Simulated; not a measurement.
We consider rock-salt LuN, described by PBE-D4 (PAW).

Settings: plane-wave cutoff 500 eV, scalar-relativistic PAW data made under PBE.

Computed at the level's own relaxed cell.

Q: Predict the volume per atom and lattice parameter a.

A: 
- volume per atom = 13.19 Å³/atom
- lattice parameter a = 4.725 Å

Spin–orbit coupling is not included.
